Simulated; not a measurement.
## Effect of one layer a cell, next layer not shifted, start P-6m2 on InSe

Consider InSe (space group R3m, No. 160; a = 4.0196 Å, c = 25.2468 Å (hexagonal axes); layered, stacked along the Cartesian z axis).

Now apply this change: the layers are restacked (one layer a cell, next layer not shifted, start P-6m2; a/√3 is a third of the long diagonal of a hexagonal layer's cell, and shifts in brackets are in units of the in-plane vectors) and relaxed.

All numbers come from r2SCAN+rVV10/PAW, without spin-orbit coupling, earlier PAW set. Γ-centred 10×10×4 mesh, Fermi–Dirac width 0.05 eV, for the changed cell.

| quantity | base | changed | shift |
|---|---|---|---|
| volume per atom | 29.44 Å³ | 31.96 Å³ | +2.52 Å³ |
| density | 5.47 g/cm³ | 5.03 g/cm³ | -0.431 g/cm³ |
| shortest interatomic distance | 2.644 Å | 2.642 Å | -0.002 Å |
| energy relative to the base (σ→0) | 0 meV/atom | +23 meV/atom | +23 meV/atom |
| band gap | 0.80 eV | 1.26 eV | +0.46 eV |
| gap character (in this cell's own zone, which can be folded) | – | direct at A | – |
| gap between layers | – | 3.87 Å | – |
| layer repeat distance | – | 9.21 Å | – |

No phonon test of stability was made. k-point labels follow each cell's own Brillouin zone.
